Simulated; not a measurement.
Bi2Te3, element substitutions

Base system: Bi₂Te₃ in the Bi2Te3 type structure (space group R-3m, No. 166).

```xyz
5
Lattice="2.1973 1.2686 10.4614 -2.1973 1.2686 10.4614 0.0000 -2.5372 10.4614" Properties=species:S:1:pos:R:3 pbc="T T T"
Bi     0.0000     0.0000    12.5016
Bi     0.0000     0.0000    18.8827
Te     0.0000     0.0000     0.0000
Te     0.0000     0.0000     6.7088
Te     0.0000     0.0000    24.6755
```

Each row replaces one element on all its sites; cell and atoms are relaxed.

Calculations: r2SCAN+rVV10 (PAW, without spin-orbit coupling).

| change | shortest interatomic distance | band gap | c/a ratio | density |
|---|---|---|---|---|
| base | 3.061 Å | 0.68 eV | 7.142 | 7.60 g/cm³ |
| Bi → As | 2.828 Å | 0.31 eV | 7.336 | 6.27 g/cm³ |
| Te → In | 3.078 Å | zero | 6.065 | 8.51 g/cm³ |
| Te → Sn | 3.063 Å | zero | 6.076 | 8.45 g/cm³ |

Spin-orbit coupling, left out here, inverts the band edges of Bi₂Te₃ at Γ and makes its gap much smaller than the 0.68 eV shown. Stability against distortions was not tested. As₂Te₃ is known in this structure as its metastable β phase; In3Bi2 and Sn3Bi2 as relaxed here are hypothetical phases, not in the database extracts checked.
